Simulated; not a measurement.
Consider the energy of the reaction as written. Reaction: 10 cell B + 9 Hf (hcp) → cell A. The sign is products less reactants.

Cell A: a stack of composition Hf9Nb50 built on Nb (bcc, Im-3m) (110), with 50 atoms on that crystal's sites, 59 atoms, oblique cell of 5.49 × 14.34 Å (77.5 Å²), symmetry P1 within 0.02 Å, 11.7 Å thick under 16 Å of vacuum, in-plane vectors held at the crystal's, which may strain the added film; planes from bottom to top: Nb10 × 5 | Hf9, its two faces unlike (dipole correction applied); spin state with PBE: run without spin, k-point mesh 7×3×1.
```xyz
59
Lattice="5.4915 0.0000 0.0000 -2.4962 14.1204 0.0000 0.0000 0.0000 28.1513" Properties=species:S:1:pos:R:3 pbc="T T T"
Nb     0.5438     8.7249     8.1444
Nb     1.5455    10.8575    10.3576
Nb     2.5417    12.9733    12.7084
Nb     0.4961     0.9398    15.0633
Nb     1.4779     3.1324    17.4186
Nb     0.0449    11.5612     8.1347
Nb     1.0453    13.6818    10.3572
Nb     4.5467     1.6771    12.7282
Nb     0.0324     3.7803    15.0828
Nb     1.0826     5.8883    17.4223
Nb     3.5347     7.3175     8.1504
Nb    -0.9535     9.4455    10.3706
Nb     0.0511    11.5637    12.7090
Nb     1.0228    13.6530    15.0502
Nb     4.4525     1.7271    17.4247
Nb     2.0426     0.2817     8.1401
Nb     3.0447     2.3854    10.3804
Nb     4.0441     4.4987    12.7487
Nb    -0.4315     6.6286    15.0823
Nb     0.6514     8.6710    17.4235
Nb     3.0398    10.1390     8.1401
Nb    -1.4502    12.2698    10.3496
Nb     2.0421     0.2611    12.7192
Nb     3.0113     2.3590    15.0735
Nb     4.0219     4.5088    17.4233
Nb     1.5446     3.1046     8.1502
Nb     2.5419     5.2096    10.3913
Nb     3.5322     7.3235    12.7374
Nb    -0.8932     9.4694    15.0613
Nb     0.0826    11.5394    17.4431
Nb     2.5424    12.9796     8.1346
Nb     0.5476     0.9736    10.3702
Nb     1.5529     3.0924    12.7370
Nb     2.5462     5.2050    15.0834
Nb     3.6257     7.2657    17.4192
Nb     1.0389     5.9131     8.1538
Nb     2.0399     8.0337    10.3811
Nb     3.0462    10.1553    12.7189
Nb    -1.4471    12.2652    15.0655
Nb     1.9631     0.3442    17.3660
Nb     4.5372     1.6968     8.1441
Nb     0.0501     3.7962    10.3896
Nb     1.0402     5.9167    12.7484
Nb     2.0817     8.0508    15.0737
Nb     3.1420    10.0558    17.3670
Nb     4.0388     4.5098     8.1537
Nb    -0.4580     6.6231    10.3899
Nb     0.5403     8.7390    12.7286
Nb     1.5760    10.8770    15.0514
Nb     2.5230    12.9813    17.4424
Hf     2.3676    11.3089    19.7517
Hf     2.3813     8.2750    19.8250
Hf     2.5562     5.1990    19.8415
Hf     2.7319     2.1247    19.8248
Hf     0.2537    13.2115    19.7506
Hf    -0.4170     9.8476    19.7907
Hf    -0.2737     6.7399    19.8195
Hf    -0.1030     3.6565    19.8218
Hf     0.0418     0.5507    19.7906
```

Cell B: a slab of Nb (bcc, Im-3m) cut along (110), 5 atoms, oblique cell of 2.87 × 4.68 Å (7.8 Å²), symmetry Cmmm within 0.02 Å, 9.2 Å thick under 16 Å of vacuum, in-plane vectors held at the crystal's; planes from bottom to top: Nb × 5; all atoms within 0.5 Å of the crystal's sites, in a cell too small to show a reconstruction; spin state with PBE: run without spin, k-point mesh 27×17×1.
```xyz
5
Lattice="2.8679 0.0000 0.0000 -3.8238 2.7038 0.0000 0.0000 0.0000 25.3664" Properties=species:S:1:pos:R:3 pbc="T T T"
Nb     1.9119     0.6760     8.0988
Nb     0.0000     2.0279    10.3364
Nb     1.9119     0.6760    12.6832
Nb     0.0000     2.0279    15.0300
Nb     1.9119     0.6760    17.2676
```

Reference: Hf (hcp, P6₃/mmc), 2 atoms in the cell, k-point mesh 24×24×12 on the run's own vectors. Conventional cell: a = 3.204 Å, b = 3.204 Å, c = 5.072 Å, α = 90.00°, β = 90.00°, γ = 120.00°.

Plane-wave PAW calculations with the program, its default PAW set, cutoff 420 eV, 500 eV for r2SCAN. The structures are at rest with PBE, within the held lattices; other levels are single points on them. Neutral cells; Fermi-Dirac smearing of at most 0.10 eV in the solids, energies taken to zero width. The lattices are those relaxed with PBE or held as stated, so at other levels the solids can be strained, which adds to the spread. Larger cells are relaxed from a start prepared with the learned potential CHGNet, on a coarser mesh till forces fall under 0.03 eV/Å, which some starts already meet. A dispersion term (D3(BJ), or D4 for r2SCAN) was computed beside these levels and is taken off wherever the name lacks it. The PAW files were made for PBE and serve at the other functionals too. Space groups of crystals are read within 0.01 Å. Static lattices, no vibrational contributions. Cells are local rest points, mostly with their start's symmetry. The runs are scalar-relativistic, without spin-orbit coupling. No correction for cell size. The cells' k-point meshes differ in density, so the last digit is unsettled.

Levels: PBE, PBE+D3(BJ), r2SCAN, r2SCAN+D4.

### Question
Is the change downhill or uphill at each level?

### Answer
downhill: PBE (-0.37), PBE+D3(BJ) (-1.45), r2SCAN+D4 (-0.25); too close to call: r2SCAN (-0.08) (values in eV; within 0.10 eV of zero counts as too close to call). The levels shown span 1.37 eV, from PBE+D3(BJ) (-1.45) to r2SCAN (-0.08).
